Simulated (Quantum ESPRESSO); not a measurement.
Worked example: self-consistent single point of ScCo2 (Fd-3m, 6 atoms in the cell) in Quantum ESPRESSO.

Level of theory: LDA (PZ), GBRV 1.5 ultrasoft (LDA) pseudopotentials (plane waves; Quantum ESPRESSO).

```
CELL_PARAMETERS angstrom
      0.00000     3.44500     3.44500
      3.44500     0.00000     3.44500
      3.44500     3.44500     0.00000
ATOMIC_POSITIONS crystal
  Sc 0.00000 0.00000 0.00000
  Sc 0.25000 0.25000 0.25000
  Co 0.62500 0.62500 0.62500
  Co 0.12500 0.62500 0.62500
  Co 0.62500 0.62500 0.12500
  Co 0.62500 0.12500 0.62500
```

Reference input (self-consistent single point, DFT, LDA (PZ), plane waves, GBRV 1.5 ultrasoft (LDA) pseudopotentials): ecutwfc = 50 Ry; ecutrho = 400 Ry; occupations = smearing; smearing = marzari-vanderbilt; degauss = 0.019992 Ry; nspin = 2; potentials = {Sc: sc_lda_v1.uspp.F.UPF, Co: co_lda_v1.2.uspp.F.UPF}; K_POINTS = automatic 6 6 6 0 0 0; conv_thr = 1e-10 Ry; mixing_beta = 0.3. This run's input differs from it in these lines:

```diff
@@ -16,4 +16,2 @@
     degauss = 0.019992
-    nspin = 2
-    starting_magnetization(2) = 0.176
 /
```

Output (repeated stretches shortened):

```
     Self-consistent Calculation

     iteration #  1     ecut=    50.00 Ry     beta= 0.30

     total energy              =   -1361.51620086 Ry
     estimated scf accuracy    <      56.73701932 Ry

     iteration #  2     ecut=    50.00 Ry     beta= 0.30

     total energy              =   -1381.61075152 Ry
     estimated scf accuracy    <      52.36076187 Ry

     iteration #  3     ecut=    50.00 Ry     beta= 0.30

     total energy              =   -1384.44084234 Ry
     estimated scf accuracy    <      10.46499737 Ry

   [... 19 blocks of this kind left out ...]

     iteration # 23     ecut=    50.00 Ry     beta= 0.30

     total energy              =   -1382.13745785 Ry
     estimated scf accuracy    <          6.1E-09 Ry

     iteration # 24     ecut=    50.00 Ry     beta= 0.30
     End of self-consistent calculation

     the Fermi energy is    15.0334 ev

!    total energy              =   -1382.13745785 Ry
     estimated scf accuracy    <          7.4E-11 Ry
     smearing contrib. (-TS)   =       0.00716930 Ry
     internal energy E=F+TS    =   -1382.14462716 Ry

     convergence has been achieved in  24 iterations

     Forces acting on atoms (cartesian axes, Ry/au):

     atom    1 type  1   force =     0.00000000    0.00000000    0.00000000
   [... zero for the other atoms too ...]

     Total force =     0.000000     Total SCF correction =     0.000000

          total   stress  (Ry/bohr**3)                   (kbar)     P=     -164.30
  -0.00111686  -0.00000000   0.00000000         -164.30       -0.00        0.00
   0.00000000  -0.00111686   0.00000000            0.00     -164.30        0.00
   0.00000000   0.00000000  -0.00111686            0.00        0.00     -164.30

   JOB DONE.
```

The run converged in 24 iterations. Against the reference run the free energy goes up by 11.9 meV/atom, the pressure goes from -12.70 to -16.43 GPa and the net moment of 0.60 μB/atom is absent without spin.

The starting cell comes from a database of published, mostly measured structures (it also holds non-ambient and calculated ones), without a prior relaxation at this level. Spin polarisation is off. With a pressure of about -16 GPa the cell is away from its equilibrium volume at this level.

Cost on one core of a shared machine: roughly 4 min.
